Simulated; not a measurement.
**Convergence series on KMgF3 (P1, 5 atoms in the cell)**

```
KMgF3
1.0
    3.97847     0.00000     0.00000
    0.00000     3.97847     0.00000
    0.00000     0.00000     3.97847
K Mg F
1 1 3
Direct
  0.49772   0.50244   0.49462
  0.00340   0.00330   0.00590
  0.99275   0.51878   0.00693
  0.49510   0.99669   0.99039
  0.01104   0.97878   0.50215
```

Level of theory: HSE06, PAW files made with PBE (plane waves).

The starting cell comes from a database of computed structures (which also holds hypothetical and non-ambient phases and stackings), without a prior relaxation at this level. Its atoms were displaced at random from the sites of space group no. 221. The program's pressure includes its estimate of the finite-basis (Pulay) stress.

Held fixed: basis.ecutwfc = 420 eV; hamiltonian.xc = hse06; hamiltonian.pseudopotentials = {kind: paw} (the program's default PAW files); scf.occupations.method = fixed.

ΔF is the free energy per atom less that of the last row (6 6 6).

The series runs over kpoints.mp_grid.grid = 2 2 2; 3 3 3; 4 4 4; 6 6 6.

Task: From which setting on does the gap on the mesh stay within 0.01 eV of the last one?

Result: From kpoints.mp_grid.grid = 4 4 4 on; the one before it is off by 0.18 eV. This is no slow convergence: the highest occupied level lies at the zone corner, which the even meshes hold and 3 3 3 misses. So 2 2 2 already gives nearly the last gap, and a denser odd mesh would miss the corner again.

Task: From which setting on does the energy stay within 0.5 meV/atom of the last one?

Result: From kpoints.mp_grid.grid = 3 3 3 on; the one before it is off by 2.7 meV/atom.

```csv
kpoints.mp_grid.grid,ΔF (meV/atom),pressure (GPa),largest force (eV/Å),gap on the mesh (eV),k-points,iterations
2 2 2,2.7,2.03,0.971,9.563,8,15
3 3 3,0.08,1.97,0.972,9.738,14,14
4 4 4,-0.02,1.97,0.972,9.560,36,14
6 6 6,0.00,1.97,0.972,9.560,112,14
```

Gaps are taken between levels on the mesh.

Keys are those of the program.
